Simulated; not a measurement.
## Worked example: self-consistent single point of Ge3N4 (P6_3/m, 14 atoms in the cell) in the unnamed code

Computed with PBE (plane waves, PAW; the unnamed code).

This input was run:

Unnamed-code input:
```yaml
# Ge3N4
crystal:
  lattice:
    - [7.89019700, 0.00000000, 0.00000000]
    - [-3.94509800, 6.83311100, 0.00000000]
    - [0.00000000, 0.00000000, 3.01479300]
  atoms:
    - { symbol: Ge, position_ang: [-1.64983981, 5.25192911, 0.75369825] }
    - { symbol: Ge, position_ang: [0.22171474, 2.77834293, 0.75369825] }
    - { symbol: Ge, position_ang: [1.42812607, 5.63594995, 0.75369825] }
    - { symbol: Ge, position_ang: [5.59493881, 1.58118189, 2.26109475] }
    - { symbol: Ge, position_ang: [3.72338426, 4.05476807, 2.26109475] }
    - { symbol: Ge, position_ang: [2.51697293, 1.19716105, 2.26109475] }
    - { symbol: N, position_ang: [2.47988893, 0.21182644, 0.75369825] }
    - { symbol: N, position_ang: [6.46680561, 2.04173357, 0.75369825] }
    - { symbol: N, position_ang: [2.88860146, 4.57955099, 0.75369825] }
    - { symbol: N, position_ang: [1.46521007, 6.62128456, 2.26109475] }
    - { symbol: N, position_ang: [-2.52170661, 4.79137743, 2.26109475] }
    - { symbol: N, position_ang: [1.05649754, 2.25356001, 2.26109475] }
    - { symbol: N, position_ang: [-0.00000361, 4.55540961, 0.75369825] }
    - { symbol: N, position_ang: [3.94510261, 2.27770139, 2.26109475] }
basis:
  ecutwfc: 420.0 eV
kpoints:
  mp_grid:
    grid: [4, 4, 7]
hamiltonian:
  xc: pbe
  pseudopotentials:
    kind: paw
scf:
  occupations:
    method: fermi_dirac
    width: 0.05 eV
output:
  forces: true
  eigenvalues: true
  stress: true
```

Output (repeated stretches shortened):

```
WARN the atoms were moved onto the symmetric positions of the space group found under crystal.symmetry.tolerance 1.0e-5 (fractional …
WARN dft: RAYON_NUM_THREADS=1 ignored (pool sized by the plan → 1); use --threads N
Pseudopotentials: kind: paw
Pseudopotential: Ge, paw, valence charge 14
Pseudopotential: N, paw, valence charge 5
Crystal: 14 atoms, lattice volume = 162.541 Å³
Basis set: ecut = 420 eV, 3149 PW (Γ), exchange–correlation on 108×108×48 points (8 copies of the dense FFT grid, shifted against one another)
Bands: 76, of which v1, the nominal top of the filled ones, is band 62 counted from 1 (61 counted from 0)
Symmetry: 12 space group operations
Space group: P63/m (ITA 176), of the structure as read, at distance tolerance 5.5e-5 Å
k-points: 16 of 112
Initial density: superposition of atomic densities (neutral atoms: chi_scale 0, normalization atom), corrected by the library's trained network
Initial wavefunctions: pseudopotential atomic-orbital guess
Eigensolver: davidson
Functional: x = pbe(κ = 0.804, μ = 0.2195149727645171), c = pbe(β = 0.06672455060314922)
SCF iter   1: F=—  HF=-28840.997074 eV  |F-HF|=—  |Δ(HF+E_count)|=         —  Δρ=2.24e-3  dr2=1.71e-2  ethr=1.77e-3  ⟨swp⟩=5.7  Hψ=4601  notcnv=0  defer=17
all-band conjugate gradients solve this SCF's bands
preconditioner: auto → Resta (q_TF=auto, 2.608 Å⁻¹)
SCF iter   2: F=—  HF=-28840.994838 eV  |F-HF|=—  |Δ(HF+E_count)|=   2.24e-3  Δρ=1.08e-3  dr2=2.98e-3  ethr=1.38e-5  ⟨swp⟩=2.0  Hψ=1953  notcnv=0  defer=50
SCF iter   3: F=—  HF=-28840.994896 eV  |F-HF|=—  |Δ(HF+E_count)|=   5.77e-5  Δρ=4.16e-4  dr2=6.01e-4  ethr=2.40e-6  ⟨swp⟩=2.0  Hψ=1505  notcnv=0  defer=50
SCF iter   4: F=—  HF=-28840.994918 eV  |F-HF|=—  |Δ(HF+E_count)|=   2.24e-5  Δρ=1.53e-4  dr2=6.60e-5  ethr=4.85e-7  ⟨swp⟩=2.0  Hψ=1460  notcnv=0  defer=50
SCF iter   5: F=—  HF=-28840.995085 eV  |F-HF|=—  |Δ(HF+E_count)|=   1.67e-4  Δρ=8.95e-5  dr2=1.43e-5  ethr=5.32e-8  ⟨swp⟩=2.0  Hψ=1594  notcnv=0  defer=50
SCF iter   6: F=—  HF=-28840.995089 eV  |F-HF|=—  |Δ(HF+E_count)|=   4.33e-6  Δρ=2.40e-5  dr2=1.07e-6  ethr=1.15e-8  ⟨swp⟩=2.0  Hψ=1571  notcnv=0  defer=50
SCF iter   7: F=—  HF=-28840.995092 eV  |F-HF|=—  |Δ(HF+E_count)|=   2.54e-6  Δρ=8.89e-6  dr2=1.34e-7  ethr=8.65e-10  ⟨swp⟩=2.2  Hψ=2081  notcnv=0  defer=50
SCF iter   8: F=-28840.995092 eV  HF=-28840.995092 eV  |F-HF|=5.51e-8  |Δ(HF+E_count)|=   4.80e-7  Δρ=2.70e-6  dr2=1.21e-8  ethr=8.06e-11  ⟨swp⟩=10.9  Hψ=5121  notcnv=0
SCF 1 converged in 8 iterations: F = -28840.995092 eV  dr2 = 1.21e-8
SCF converged after 8 iterations
Free energy (F): -28840.995092 eV
Harris-Foulkes:  -28840.995092 eV  (|F-HF|=5.51e-8)
Internal energy: -28840.995092 eV  (E = F + TS)
E sigma→0 (E₀):  -28840.995092 eV
Fermi energy:    11.224484 eV
--- Per-component energies (eV) ---
  E_band       = -701.739131
  E_kinetic    = 1751.943052
  E_local      = -16464.944160  (includes V_loc(G=0)·N_el)
  E_nonlocal   = 2916.323228
  E_hartree    = 7093.182758
  E_xc         = -938.910016
  E_vxc        = -1006.726437  (∫ρ·V_xc dr)
  E_paw        = -13172.183636  (= ΣΔE_a)
  E_vpaw       = -2084.706812  (= ΣTr[D̂ρ^β])
  E_aug_tail   = 0.002521  (compensation charges beyond the density's cutoff)
  E_ewald      = -10026.408837
  E_smearing   = -0.000000  (= −TS)
  E_closure    = 0.000000  (closes the sum)
  Σ components = -28840.995092   (vs F -28840.995092, Δ=0.00e0)
--- Forces (eV/Å), atoms counted from 1 ---
  atom   1  Ge    -0.39453819    -0.08291759    -0.00000000
  atom   2  Ge     0.26907784    -0.30022130    -0.00000000
  atom   3  Ge     0.12546035     0.38313889     0.00000000
  atom   4  Ge     0.39453819     0.08291759     0.00000000
  atom   5  Ge    -0.26907784     0.30022130     0.00000000
  atom   6  Ge    -0.12546035    -0.38313889    -0.00000000
  atom   7  N      0.18121512    -0.08300947     0.00000000
  atom   8  N     -0.01871925     0.19844163    -0.00000000
  atom   9  N     -0.16249587    -0.11543217     0.00000000
  atom  10  N     -0.18121512     0.08300947    -0.00000000
  atom  11  N      0.01871925    -0.19844163     0.00000000
  atom  12  N      0.16249587     0.11543217     0.00000000
  atom  13  N     -0.00000000     0.00000000    -0.00000000
  atom  14  N      0.00000000    -0.00000000     0.00000000
  max |Σ_I F_I| component: 1.11e-16 eV/Å
--- Stress (GPa, compression-positive) ---
       20.859391       0.000001       0.000000
       -0.000001      20.859391       0.000000
        0.000000       0.000000      22.507458
  P = ⅓ Tr σ = 21.4087 GPa (214.087 kbar)
  The stress holds the Pulay correction. Without it, at fixed plane waves, as pw.x and ABINIT print it: P = 20.9471 GPa
--- Band table (eV; the first three rows and the last of 16) ---
  k-point 0: bands = ["-14.7364", "-14.7046", "-14.6999", "-14.6999", "-14.6474", "-14.6474", "-14.6420", "-14.5988", "-14.5657", "-14.5495", "-14.5495", "-14.5373", "-14.5373", "-14.5353", "-14.5353", "-14.5161", "-14.5161", "-14.5044", "-14.4403", [...]
  k-point 1: bands = ["-14.7174", "-14.6940", "-14.6870", "-14.6870", "-14.6431", "-14.6343", "-14.6343", "-14.5862", "-14.5737", "-14.5642", "-14.5642", "-14.5314", "-14.5314", "-14.5181", "-14.5181", "-14.5180", "-14.5180", "-14.5066", "-14.4397", [...]
  k-point 2: bands = ["-14.6904", "-14.6842", "-14.6759", "-14.6759", "-14.6457", "-14.6457", "-14.6381", "-14.5963", "-14.5411", "-14.5411", "-14.5401", "-14.5186", "-14.5186", "-14.5051", "-14.5051", "-14.5029", "-14.4990", "-14.4990", "-14.4377", [...]
  k-point 15: bands = ["-14.6915", "-14.6913", "-14.6832", "-14.6777", "-14.6740", "-14.6701", "-14.6099", "-14.6057", "-14.5203", "-14.5192", "-14.5139", "-14.5125", "-14.5017", "-14.4989", "-14.4804", "-14.4781", "-14.4780", "-14.4760", [...]
```

The run converged in 8 iterations.

The starting cell was generated: these elements placed on a structure prototype, without a prior relaxation; it need not be a known phase or ordering of this composition. Its lattice was rescaled by a random factor within 2.5 % of one. With a pressure of about 21 GPa the cell is away from its equilibrium volume at this level. The unnamed code's pressure includes its estimate of the finite-basis (Pulay) stress.
